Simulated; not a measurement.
Generalised stacking-fault line: GaN (wurtzite), pyramidal I {10-11} plane, cut in the gap of 0.52 Å between Ga and N layers, slip along 1/3<11-20>

All values below come from PBE (plane waves to 420 eV, PAW).

One fault in a tilted periodic cell of 24 layers (14.766 Å high, held); atoms relax along the normal alone, which with the held height raises the peaks somewhat. Slip vector 3.218 Å long. k-points: Γ-centred 8×5×2 mesh; occupations: Fermi-Dirac, 0.050 eV; spin polarisation not allowed. No spin-orbit coupling.

```
fraction of slip | γ (mJ/m²)
    0.000 |  0
    0.083 | ### 455
    0.167 | ######### 1602
    0.250 | ################# 2911
    0.333 | ####################### 4073
    0.417 | ############################ 4901
    0.500 | ############################## 5206
    0.583 | ############################ 4901
    0.667 | ####################### 4073
    0.750 | ################# 2911
    0.833 | ######### 1602
    0.917 | ### 455
```

```
Item                                                                                                 Value
--------------------------------------------------------------------------  ------------------------------
highest fault energy on the line                                            5210 mJ/m² at 0.50 of the slip
inner minima (faults that can rest on this line)                               none on the points computed
steepest rise (ideal shear stress of rigid slip, from neighbouring points)                          49 GPa
pressure of the held cell at the peak                                                             4.08 GPa
```
